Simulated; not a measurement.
## A computed series for TlBiS2: response to strain

Take TlBiS2 (space group R-3m, No. 166; a = 4.157 Å, c = 22.334 Å (hexagonal axes)) as the base. Axes: x lies along a and z along c of the hexagonal cell.

Strains are applied to the cell and any free atomic positions relax; under biaxial strain the out-of-plane vector relaxes too.

All numbers come from an electronic-structure code, PBE, PAW, cutoff 420 eV, spin-orbit coupling left out.

Computed cases, in order: biaxial strain −3.00 %, plane normal [001], relaxed out of plane; biaxial strain −2.40 %, plane normal [001], relaxed out of plane; biaxial strain −1.80 %, plane normal [001], relaxed out of plane; biaxial strain −1.20 %, plane normal [001], relaxed out of plane; biaxial strain −0.60 %, plane normal [001], relaxed out of plane; the unstrained base.

Task: Between which two neighbouring cases does the gap turn between direct and indirect?

Result: Between biaxial strain −1.20 %, plane normal [001], relaxed out of plane (0.52 eV, indirect, Γ → F) and biaxial strain −0.60 %, plane normal [001], relaxed out of plane (0.53 eV, direct at Γ). The whole series: biaxial strain −3.00 %, plane normal [001], relaxed out of plane: 0.28 eV, indirect, Γ → F; biaxial strain −2.40 %, plane normal [001], relaxed out of plane: 0.36 eV, indirect, Γ → F; biaxial strain −1.80 %, plane normal [001], relaxed out of plane: 0.45 eV, indirect, Γ → F; biaxial strain −1.20 %, plane normal [001], relaxed out of plane: 0.52 eV, indirect, Γ → F; biaxial strain −0.60 %, plane normal [001], relaxed out of plane: 0.53 eV, direct at Γ; the unstrained base: 0.50 eV, direct at Γ.

Spin-orbit coupling, missing from the scalar runs, can matter with Bi and Tl. Whether these cells are dynamically stable was not tested. A zero or small gap of TlBiS2 under biaxial strain −3.00 %, plane normal [001], relaxed out of plane can be the functional's error rather than a property of the material.
